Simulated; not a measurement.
## (Al,In)As: AlInAs₂

A 64-atom cell of (Al,In)As started in the zinc blende structure, site fractions Al 0.500, In 0.500, short-range order +0.21 among the nearest mixed sites of the first mixed sublattice (0 is random, a negative value favours unlike neighbours), space group P1 at the end.

The mixing enthalpy is taken against the end members in the zinc blende type, relaxed in the same cell and mesh.

Level of theory: PBE (plane waves to 420 eV, PAW). Spin–orbit coupling is left out; PBE gaps are too small against experiment. Its k-point mesh 2×2×2 shifted by 0.5, 0.5, 0.5, Fermi–Dirac width 0.01 eV.

| Item | Value |
|---|---|
| volume per atom | 26.33 Å³ |
| Al–As bonds (within 1.22 times the sum of covalent radii) | 2.506 Å on average, from 2.476 to 2.538 (64) |
| As–In bonds (within 1.22 times the sum of covalent radii) | 2.651 Å on average, from 2.634 to 2.675 (64) |
| mixing enthalpy per site of the mixed sublattice | 34 meV |
| departure of the mean lattice parameter from Vegard's line | -0.2 % |
| PBE gap over the mesh and listed points off it | 0.46 eV |

```
CELL_PARAMETERS angstrom
     11.88911    -0.00081    -0.00028
     -0.00080    11.91993    -0.00026
     -0.00028    -0.00026    11.89195
ATOMIC_POSITIONS crystal
  Al 0.49825 0.99476 0.00148
  In 0.75016 0.24055 0.99976
  Al 0.75026 0.99510 0.25449
  Al 0.00207 0.99301 0.00072
  In 0.25002 0.24019 0.00016
  In 0.49769 0.50468 0.00267
  In 0.75217 0.75875 0.00256
  Al 0.24982 0.99165 0.25013
  In 0.50222 0.24043 0.25232
  In 0.75220 0.50462 0.25677
  Al 0.50182 0.99517 0.49771
  Al 0.75260 0.24242 0.49967
  Al 0.75236 0.99714 0.74592
  In 0.00225 0.50745 0.00007
  Al 0.24757 0.75913 0.00203
  In 0.99809 0.24350 0.25436
  In 0.24764 0.50959 0.25260
  Al 0.49809 0.75883 0.25265
  Al 0.99787 0.99358 0.50034
  In 0.24759 0.24334 0.49979
  In 0.50210 0.50474 0.49749
  Al 0.75437 0.75697 0.49788
  Al 0.24781 0.99304 0.74940
  In 0.50241 0.24074 0.74770
  In 0.75464 0.50188 0.74311
  Al 0.00198 0.75766 0.25453
  Al 0.99809 0.50711 0.49921
  Al 0.24567 0.75753 0.49782
  In 0.99751 0.24321 0.74547
  In 0.24523 0.50735 0.74736
  In 0.49752 0.75871 0.74765
  Al 0.00191 0.75674 0.74548
  As 0.62556 0.10552 0.12603
  As 0.87498 0.37512 0.12478
  As 0.86888 0.11330 0.38296
  As 0.12452 0.10761 0.12765
  As 0.37306 0.37261 0.12929
  As 0.61917 0.63613 0.13493
  As 0.88288 0.88254 0.13549
  As 0.37359 0.10712 0.37455
  As 0.63233 0.36508 0.38237
  As 0.88301 0.63747 0.38095
  As 0.63290 0.11419 0.61666
  As 0.87682 0.37278 0.60838
  As 0.87675 0.10676 0.87432
  As 0.12359 0.64528 0.12647
  As 0.37492 0.87522 0.12517
  As 0.11795 0.38265 0.38212
  As 0.37472 0.64400 0.37696
  As 0.62622 0.87434 0.37555
  As 0.12360 0.10643 0.62449
  As 0.37500 0.37509 0.62491
  As 0.63256 0.63770 0.61749
  As 0.87522 0.87524 0.62463
  As 0.37507 0.10615 0.87326
  As 0.62611 0.37544 0.87404
  As 0.88169 0.63676 0.86638
  As 0.12383 0.87725 0.37557
  As 0.11779 0.63662 0.61619
  As 0.36690 0.88251 0.61619
  As 0.12395 0.37224 0.87400
  As 0.36636 0.63721 0.88143
  As 0.62556 0.88981 0.87364
  As 0.12453 0.87426 0.87385
```
